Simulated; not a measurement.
MgS, point defects

Consider an 8-atom supercell of MgS in the rock salt structure (space group Fm-3m, No. 225; a = 5.2031 Å) at its relaxed geometry.

One neutral defect a cell, atoms relaxed at fixed cell.

Method: r2SCAN, PAW, cutoff 500 eV, no SOC.

| change | pressure | largest displacement of a host atom from its site in the perfect cell |
|---|---|---|
| perfect supercell | 0.0 GPa | – |
| S on a Mg site (antisite) | -0.3 GPa | 0.00 Å |
| H interstitial (started 2.25 Å from the nearest host atom), symmetric start | 2.3 GPa | 0.07 Å |
| Mg on a S site (antisite), symmetric start | 8.1 GPa | 0.00 Å |
| S vacancy, symmetric start | -2.6 GPa | 0.00 Å |
| Mg vacancy | -1.7 GPa | 0.00 Å |

Perfect MgS is non-magnetic; for the cells with a defect, other magnetic orders were not ruled out. In so small a cell the defect repeats every few ångströms: this is an ordered compound, not a dilute defect. With a vacancy or antisite, the cubic symmetry of this cell fixes every atom's position, so 0.00 Å doesn't show that the neighbours of a dilute defect stay in place. The mesh was chosen for an insulator and is coarse for gapless cases. Defects with a symmetric start kept the site's symmetry and may sit on a saddle; the others started slightly shaken. Starting moments died away, wholly or in part, for the S vacancy and both antisites; another magnetic solution may exist.
